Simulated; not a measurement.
Structures of equal composition on the (110) surface of germanium: C on one of 2 atoms of the third shell, Cl on every dangling bond; C on one of 2 surface atoms, Cl on every dangling bond; C on one of 2 atoms under the surface, Cl on every dangling bond. The slabs share one bottom face, and each structure is named by its start. These are constructed structures in small cells; real faces may alloy, dewet or reconstruct in larger ones, and not all known structures of the face are among them. Slabs of about 16 Å with all that they carry, Fermi-Dirac smearing of 0.025 eV. Bottom of the slabs: built like the top, H on every dangling bond, free. Relaxed from the named starts with such symmetry as they have, on meshes of like density; energies extrapolated to zero smearing; no spin-orbit coupling, no U. Spin-polarised runs, if any, are marked in brackets, and their order is one that fits the cell; the others ran without spin. Where a second, spin-polarised start was run, the lower counts.

The numbers are results of PBE (plane waves to 420 eV, PAW), not measurements.

Q: Put the candidates in order of energy per 1x1 cell, lowest first, for PBE.

A: C on one of 2 atoms under the surface, Cl on every dangling bond (0.000 eV (like top atoms buckled by 0.7 Å), no gap over 0.04 eV on the mesh), C on one of 2 surface atoms, Cl on every dangling bond (0.242 eV, a narrow gap of 0.10 eV by band count), C on one of 2 atoms of the third shell, Cl on every dangling bond (0.308 eV (like top atoms buckled by 0.8 Å), no gap over 0.04 eV on the mesh)
